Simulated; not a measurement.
Cell and atoms of molten Ge-Sb-Te (Ge₁₂Sb₁₂Te₃₀): The frame is taken from the liquid, at a set temperature of 1100 K (mean kinetic temperature of the stretch 1069 K), run with the CHGNet potential and a short-range wall. The volume is set by the preparation, not predicted. It is a model cell: composition and starting density were chosen by hand, and all elements were melted together. Levels lie close to the Fermi energy in this frame, and no moments were tried. The stretch lasted under a few ps.

```yaml
crystal:
  lattice:
    - [11.90633, 0.00000, 0.00000]
    - [0.00000, 11.90633, 0.00000]
    - [0.00000, 0.00000, 11.90633]
  atoms:
    - { symbol: Ge, position: [0.38927, 0.44835, 0.38357] }
    - { symbol: Ge, position: [0.88421, 0.94367, 0.30423] }
    - { symbol: Ge, position: [0.71725, 0.09406, 0.00959] }
    - { symbol: Ge, position: [0.42075, 0.27521, 0.92906] }
    - { symbol: Ge, position: [0.59462, 0.02356, 0.22774] }
    - { symbol: Ge, position: [0.69598, 0.93243, 0.73308] }
    - { symbol: Ge, position: [0.40614, 0.76778, 0.28819] }
    - { symbol: Ge, position: [0.06588, 0.07913, 0.39477] }
    - { symbol: Ge, position: [0.30629, 0.19324, 0.57249] }
    - { symbol: Ge, position: [0.74060, 0.93913, 0.54627] }
    - { symbol: Ge, position: [0.17756, 0.98644, 0.79040] }
    - { symbol: Ge, position: [0.39021, 0.21283, 0.16144] }
    - { symbol: Sb, position: [0.88754, 0.16117, 0.50994] }
    - { symbol: Sb, position: [0.53664, 0.59879, 0.69158] }
    - { symbol: Sb, position: [0.14781, 0.46291, 0.65535] }
    - { symbol: Sb, position: [0.06735, 0.60260, 0.44559] }
    - { symbol: Sb, position: [0.02267, 0.80515, 0.69411] }
    - { symbol: Sb, position: [0.38876, 0.74064, 0.06266] }
    - { symbol: Sb, position: [0.50502, 0.53273, 0.94111] }
    - { symbol: Sb, position: [0.19709, 0.40750, 0.01079] }
    - { symbol: Sb, position: [0.60741, 0.68699, 0.36404] }
    - { symbol: Sb, position: [0.97881, 0.56112, 0.12675] }
    - { symbol: Sb, position: [0.02963, 0.89998, 0.14905] }
    - { symbol: Sb, position: [0.97820, 0.03192, 0.70334] }
    - { symbol: Te, position: [0.15184, 0.37641, 0.41820] }
    - { symbol: Te, position: [0.65382, 0.15550, 0.70138] }
    - { symbol: Te, position: [0.18386, 0.20136, 0.84185] }
    - { symbol: Te, position: [0.93589, 0.33501, 0.69446] }
    - { symbol: Te, position: [0.83430, 0.74627, 0.33029] }
    - { symbol: Te, position: [0.29002, 0.59580, 0.82953] }
    - { symbol: Te, position: [0.23316, 0.92559, 0.99074] }
    - { symbol: Te, position: [0.14921, 0.69054, 0.21030] }
    - { symbol: Te, position: [0.91644, 0.71558, 0.94298] }
    - { symbol: Te, position: [0.39803, 0.38675, 0.61301] }
    - { symbol: Te, position: [0.35039, 0.45617, 0.18355] }
    - { symbol: Te, position: [0.11662, 0.85947, 0.50498] }
    - { symbol: Te, position: [0.87350, 0.42921, 0.30829] }
    - { symbol: Te, position: [0.48405, 0.84803, 0.83627] }
    - { symbol: Te, position: [0.50193, 0.03345, 0.00455] }
    - { symbol: Te, position: [0.90722, 0.00899, 0.92379] }
    - { symbol: Te, position: [0.61728, 0.74913, 0.12162] }
    - { symbol: Te, position: [0.61463, 0.16638, 0.39337] }
    - { symbol: Te, position: [0.36020, 0.99654, 0.65276] }
    - { symbol: Te, position: [0.71845, 0.71780, 0.81928] }
    - { symbol: Te, position: [0.08464, 0.16467, 0.18352] }
    - { symbol: Te, position: [0.35350, 0.09414, 0.34229] }
    - { symbol: Te, position: [0.87328, 0.60521, 0.57444] }
    - { symbol: Te, position: [0.98396, 0.34566, 0.96608] }
    - { symbol: Te, position: [0.51995, 0.86235, 0.49305] }
    - { symbol: Te, position: [0.58534, 0.44857, 0.28491] }
    - { symbol: Te, position: [0.65487, 0.32986, 0.88396] }
    - { symbol: Te, position: [0.82488, 0.25975, 0.15033] }
    - { symbol: Te, position: [0.67015, 0.48731, 0.51156] }
    - { symbol: Te, position: [0.31308, 0.64235, 0.57883] }
```

The numbers are results of PBE-D3(BJ), scalar-relativistic without spin-orbit coupling, PAW (unnamed code default set, large-core Te) (plane waves to 420 eV), not measurements. Sampling: one k-point at (1/4, 1/4, 1/4); Fermi-Dirac width 0.1 eV; no spin polarisation. One k-point is coarse where levels lie close to the Fermi energy, as here: forces can move by some tenths of an eV/Å on a denser mesh.

**Question.** What static pressure (without the ions' kinetic part) does the frame have on this sampling and cutoff?

**Answer.** 2.02 GPa

**Question.** Which atoms bear the largest forces, and how large is the r.m.s. force component?

**Answer.** Ge1 (3.22 eV/Å along [-0.24, 0.23, 0.94]), Ge10 (2.41 eV/Å along [0.17, 0.14, -0.98]), Te36 (2.39 eV/Å along [0.50, 0.09, -0.86]), Ge6 (2.33 eV/Å along [-0.34, 0.15, 0.93]), Sb17 (2.33 eV/Å along [-0.26, -0.71, 0.65]), Te35 (2.22 eV/Å along [0.06, 0.17, -0.98]), Ge2 (2.17 eV/Å along [-0.34, 0.89, 0.29]), Sb24 (1.66 eV/Å along [-0.60, 0.64, -0.48]). The r.m.s. component is 0.72 eV/Å.
